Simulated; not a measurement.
The parent structure is Nb in the bcc (W type) structure (space group Im-3m, No. 229; relaxed with 0.1 eV smearing).

```xyz
1
Lattice="-1.6522 1.6522 1.6522 1.6522 -1.6522 1.6522 1.6522 1.6522 -1.6522" Properties=species:S:1:pos:R:3 pbc="T T T"
Nb     0.0000     0.0000     0.0000
```

Cartesian axes are those of the cell as printed.

Calculations: Kohn–Sham DFT with the r2SCAN functional, run with PAW and 500 eV plane waves, no spin-orbit coupling.

Before the change:

| Item | Result |
|---|---|
| Shortest interatomic distance | 2.862 Å |

One thing is altered: a pure shear with ε_xy = ε_yx = 0.0143; the atoms relax in the strained cell.

Question: What happens to the shortest interatomic distance, stress and energy relative to the base?

Answer: The shortest interatomic distance falls by 0.027 Å to 2.835 Å; the stress (xx, yy, zz, yz, xz, xy; compression positive) comes out as (0.0, 0.0, 0.1, 0.0, 0.0, -0.3) GPa; the energy increases by 0.5 meV/atom.

Whether these cells are dynamically stable was not tested. All final runs are without spin polarisation.
